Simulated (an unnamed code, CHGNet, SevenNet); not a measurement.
## C axis length of TaS2 (P6₃/mmc, No. 194; undistorted form, which takes a superstructure on cooling) at several levels of theory

No measured value is used here.

```csv
level (code),value (Å)
CHGNet 0.3.0,13.612
SevenNet-0,13.432
SevenNet-l3i5,13.338
LDA (unnamed code),11.569
PBE (unnamed code),13.907
PBEsol (unnamed code),12.090
PBE-D3(BJ) (unnamed code),11.744
```

Density-functional levels without +SOC have no spin–orbit coupling. CHGNet 0.3.0, SevenNet-0, SevenNet-l3i5: the long c axis lies near that of PBE, on whose data they are trained, and which lacks the van der Waals attraction between the layers. PBE: the long c axis is the level's own overestimate, since it lacks that attraction; adding D3(BJ) shortens the axis to 11.744 Å. The unnamed code's density-functional and Hartree–Fock values are scalar-relativistic unless marked +SOC, with PAW data made under PBE.

Machine-learned potentials (CHGNet 0.3.0, SevenNet-0, SevenNet-l3i5) are trained on DFT data: a solid inside that data is no test of them.

The unnamed code is a first-principles code.
